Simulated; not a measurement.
A 37-atom cell of B interstitial in TiAl (P4/mmm), charge 0, off equilibrium (a step of a relaxation). These are PBE, PAW (plane waves to 420 eV) values and carry that method's errors. 4×4×5 shifted k-points, no spin polarisation. The relaxation began from host sites. B starts slightly off the centre of its void along x, and no random moves were made, so only the lower symmetry of this start is held. Other starts of this defect can end lower.

```
37
Lattice="8.468 0.000 0.000 0.000 8.468 0.000 0.000 0.000 8.153" Properties=species:S:1:pos:R:3 pbc="T T T"
Ti     1.411     1.411     2.038
Al     0.000     0.000     0.000
Ti     1.411     1.411     6.115
Al     0.000     0.000     4.077
Ti     1.411     4.234     2.038
Al     0.000     2.822     0.000
Ti     1.411     4.234     6.115
Al     0.000     2.822     4.077
Ti     1.411     7.056     2.038
Al     0.000     5.645     0.000
Ti     1.411     7.056     6.115
Al     0.000     5.645     4.077
Ti     4.234     1.411     2.038
Al     2.822     0.000     0.000
Ti     4.234     1.411     6.115
Al     2.822     0.000     4.077
Ti     4.234     4.234     2.038
Al     2.822     2.822     0.000
Ti     4.234     4.234     6.115
Al     2.822     2.822     4.077
Ti     4.234     7.056     2.038
Al     2.822     5.645     0.000
Ti     4.234     7.056     6.115
Al     2.822     5.645     4.077
Ti     7.056     1.411     2.038
Al     5.645     0.000     0.000
Ti     7.056     1.411     6.115
Al     5.645     0.000     4.077
Ti     7.056     4.234     2.038
Al     5.645     2.822     0.000
Ti     7.056     4.234     6.115
Al     5.645     2.822     4.077
Ti     7.056     7.056     2.038
Al     5.645     5.645     0.000
Ti     7.056     7.056     6.115
Al     5.645     5.645     4.077
B      1.482     1.411     0.000
```

**Question.** Which atoms (counted from 1) feel the largest forces, and how much energy is released by the end of this relaxation?

**Answer.** 
```csv
atom,Fx,Fy,Fz,size (eV/Å)
Al14,1.55,-1.67,0.00,2.28
Al18,1.55,1.67,0.00,2.28
B37,-1.46,0.00,0.00,1.46
Ti3,-0.01,0.00,-1.43,1.43
Ti1,-0.01,0.00,1.43,1.43
```
Relaxation lowers the energy by 0.58 eV.
